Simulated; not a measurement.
# Effect of Ta → Y on Ta

Consider Ta in the bcc (W type) structure (space group Im-3m, No. 229; a = 3.320 Å).

It is then changed as follows: full substitution Ta → Y; the structure is relaxed again.

All numbers come from PBE, scalar-relativistic without spin-orbit coupling, earlier PAW set. Γ-centred 16×16×16 mesh, Fermi–Dirac width 0.05 eV, for the changed cell.

| quantity | base | changed | shift |
|---|---|---|---|
| volume per atom | 18.29 Å³ | 33.00 Å³ | +14.71 Å³ |
| density | 16.43 g/cm³ | 4.47 g/cm³ | -11.952 g/cm³ |
| lattice parameter a | 3.320 Å | 4.041 Å | +0.721 Å |
| shortest interatomic distance | 2.875 Å | 3.500 Å | +0.625 Å |
| band gap | zero | zero | – |

Cost of the whole job for the changed cell (relaxation, final SCF and bands): roughly 40 core-seconds.

No phonon test of stability was made. As relaxed here, Y is a hypothetical phase, not in the database extracts checked. The final runs are not spin-polarised. Y has a high density of states at the Fermi level and may be magnetic at this level.
